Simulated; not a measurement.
Surface: cubic HfO2(111), 2x2 cell, 3 O-Hf-O trilayers, lowest trilayer fixed; cell 7.2 x 7.2 Å at 60°; about 8 Å thick over the host's atoms, 12 atoms held. Method: PBE-D3(BJ) (plane waves to 420 eV, PAW). k mesh 2 x 2 x 1. The slab states were run without spin polarisation. No spin-orbit coupling. Results hold for this slab, coverage and mesh. All energies are electronic energies at 0 K, without vibrations. Each state was relaxed from one prepared geometry.

One Si2Cl6 a cell is brought to cubic HfO2(111). Relaxed result near the molecule:

```
atom    x (Å)  y (Å)   z (Å)
------  -----  -----  ------
O(2)    3.400  4.070   8.625
O(3)    7.267  4.194   8.437
Si(a0)  3.745  4.059  11.783
Si(a1)  4.114  4.041  14.091
Cl(a2)  5.575  5.405  14.549
Cl(a3)  2.378  4.527  15.066
Cl(a4)  4.723  2.166  14.653
Cl(a5)  5.542  3.502  10.945
Cl(a6)  3.232  5.971  11.250
Cl(a7)  2.253  2.716  11.388
```

Task: What is the adsorption energy against the free Si2Cl6 and the slab before, and how much of it is dispersion?

Result: -0.85 eV (negative: bound); the D3 term gives -0.87 eV of it. Its closest contacts to the rest of the cell: Cl(a5)...O(3) 3.12 Å, Si(a0)...O(2) 3.18 Å, Cl(a5)...O(2) 3.21 Å.

The cubic phase is not the stable one at low temperature (that is monoclinic); the slab is cut from it, its cell and bottom layer are held, and the free layers may rumple.
